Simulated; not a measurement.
Base system: Bi$_{2}$Te$_{3}$ in the Bi2Te3 type structure (space group R-3m, No. 166; a = 4.315 Å, c = 29.619 Å (hexagonal axes)).

Perturbation: the layers are restacked (one layer a cell, next layer not shifted, start P-3m1; a/√3 is a third of the long diagonal of a hexagonal layer's cell, and shifts in brackets are in units of the in-plane vectors) and relaxed.

Levels (PAW): PBEsol-D3(BJ) (420 eV, no SOC); r2SCAN (500 eV, no SOC); HSE06 (420 eV, without spin-orbit coupling).

One geometry, relaxed with PBEsol-D3(BJ), under each level:

```tsv
level	band gap
PBEsol-D3(BJ)	0.32 eV
r2SCAN	0.51 eV
HSE06	0.68 eV
```

Single points use the geometry relaxed with PBEsol-D3(BJ). With Bi and Te present, leaving out spin-orbit coupling can change the band edges. No phonon test of stability was made.
